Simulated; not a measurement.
**WSe2: uniaxial strain ε_yy = −4.99 %**

The parent structure is WSe2 in the 2H-MoS2 type structure (space group P6_3/mmc, No. 194; a = 3.2791 Å, c = 12.7861 Å; layered, stacked along the Cartesian z axis). Axes: x lies along a and z along c of the hexagonal cell.

It is then changed as follows: uniaxial strain ε_yy = −4.99 %, all other strain components held at zero, atoms relaxed at fixed cell.

The values are results of PBE-D3(BJ) (plane waves to 420 eV, PAW, without spin-orbit coupling), not measurements. Settings: 12×12×3 k-points, 0.05 eV Fermi–Dirac smearing.

The space group changes from P6_3/mmc (No. 194) to Cmcm (No. 63) and the shortest interatomic distance drops by 0.034 Å to 2.500 Å. The energy grows by 35 meV/atom and the pressure (mean of the normal stresses, compression positive) goes from zero to 5.02 GPa. The band gap rises by 0.02 eV to 0.89 eV and the gap character is indirect, Σ₀–Γ (6 % along) → k = (0.167, 0.167, 0) in the run's primitive reciprocal basis. The smallest direct gap decreases by 0.05 eV (1.57 eV → 1.52 eV) and the stress (xx, yy, zz, yz, xz, xy; compression positive) amounts to (2.28, 12.01, 0.78, 0.00, 0.00, 0.00) GPa.

Cost of the whole job for the changed cell (relaxation, final SCF and bands): about 3 core-minutes (a rough figure).

With W present, leaving out spin-orbit coupling can change the band edges. Stability against distortions was not tested. k-point labels follow each cell's own Brillouin zone.

The program is a quantum-chemistry and plane-wave code.
